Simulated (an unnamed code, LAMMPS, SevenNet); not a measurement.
## Rutile RuO₂, lattice constant a

Reference value: 4.497 Å (measured, room temperature, no zero-point or thermal correction; as tabulated in Hiroi (2015), arXiv:1503.02262).

```
level (code)                                  value (Å)  difference (%)
--------------------------------------------  ---------  --------------
ionic model grimes2000 (shell model, LAMMPS)      4.447           -1.11
SevenNet-l3i5                                     4.544           +1.05
LDA (unnamed code)                                      4.427           -1.56
PBE (unnamed code)                                      4.523           +0.58
PBE0 (unnamed code)                                     4.446           -1.13
```

The reference is not for a static lattice or low temperature, so close values are not ranked against it.

The reference isn't brought to a static lattice, while the calculations are for one, so the differences are not the levels' errors alone. The crystal itself was run without spin with LDA, PBE, PBE0; a magnetic state was not tried in these runs. PBE0: the run has no spin polarisation, so it can have missed a magnetic state. Cutoffs and k meshes differ between the levels. The unnamed code's density-functional and Hartree–Fock values are scalar-relativistic unless marked +SOC, with PAW data made under PBE.

Empirical potentials (ionic model grimes2000) are fitted to chosen data: where that held the value shown, agreement is built in, and what lay outside the fit can be far off. Machine-learned potentials (SevenNet-l3i5) are trained on DFT data: a solid inside that data is no test of them.

Differences are worked out from the printed values.

The unnamed code is a quantum-chemistry and plane-wave program.
